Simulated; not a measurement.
The reference is Al in the fcc (Cu type) structure (space group Fm-3m, No. 225; a = 4.041 Å; relaxed with 0.1 eV smearing). Axes: x, y, z lie along the cube axes.

The values are results of DFT with PBE, PAW potentials and a 420 eV plane-wave cutoff, no spin-orbit coupling, not measurements.

Strains are applied to the cell and any free atomic positions relax.

One change was made to it. Results:

| quantity | base | after |
|---|---|---|
| energy relative to the base (free energy F) | 0 meV/atom | +1.8 meV/atom |
| pressure (mean of the normal stresses, compression positive) | 0.0 GPa | 0.1 GPa |
| shortest interatomic distance | 2.858 Å | 2.809 Å |

### Question
Which of these changes matches the shifts?
A) tensor shear ε_xy = +1.14 %
B) tensor shear ε_xy = +1.43 %
C) tensor shear ε_xy = +1.71 %

### Answer
C, tensor shear ε_xy = +1.71 %. For comparison, the shortest interatomic distance in the other runs: tensor shear ε_xy = +1.43 % gives 2.817 Å; tensor shear ε_xy = +1.14 % gives 2.825 Å.

No phonon test of stability was made.
